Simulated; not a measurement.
Worked calculations on one periodic cell of amorphous Mo₃₀N₁₅: Mo30N15, 45 atoms, volume 572.9 Å³, made by a melt-quench on the CHGNet potential and relaxed with DFT. N atoms were pushed apart under 1.9 Å during the dynamics, to hinder bonds among them. It is a model cell: composition and starting density were chosen by hand, and all elements were melted together. All values below come from PBE, scalar-relativistic without spin-orbit coupling (plane waves to 420 eV, PAW). Sampling: a 2×2×2 Γ-centred mesh; Fermi-Dirac width 0.1 eV; no spin polarisation, though the count of electrons is odd. Its volume was relaxed, its shape was free, and it stands at a mean pressure of 0.3 GPa with stress components up to 0.5 GPa; the relaxation ran on one k-point at (1/4, 1/4, 1/4). Its density went from a set 9.69 to 8.95 g/cm³. The cell is small and was quenched far faster than a real film, so it is one sample of the glass.

Total energies at the same level (extrapolated to zero smearing): the glass cell -154441.886 eV at 0.3 GPa; Mo2N (I4_1/amd), relaxed, -20593.8514 eV for 6 atoms.

How much energy would crystallisation to that phase release at 0 K?

Per atom: -154441.886/45 − (-20593.8514/6) = -3432.0419 − (-3432.3086) = +0.2667 eV. A formula unit has 3 atoms, so this is 3 × 0.2667 = 0.800 eV, or 77 kJ/mol (1 eV = 96.485 kJ/mol). Read it as an upper bound for a slowly cooled glass; no measured value is set beside it.

Count formal charges (Mo +6, N -3). What does the count lead one to expect at the Fermi level, and what does the calculation give?

30 × (+6) + 15 × (-3) = +135. 135 electrons are left on cation states, in cation-cation bonds, defect levels or the conduction band. The calculation finds no gap beyond the smearing on this mesh.
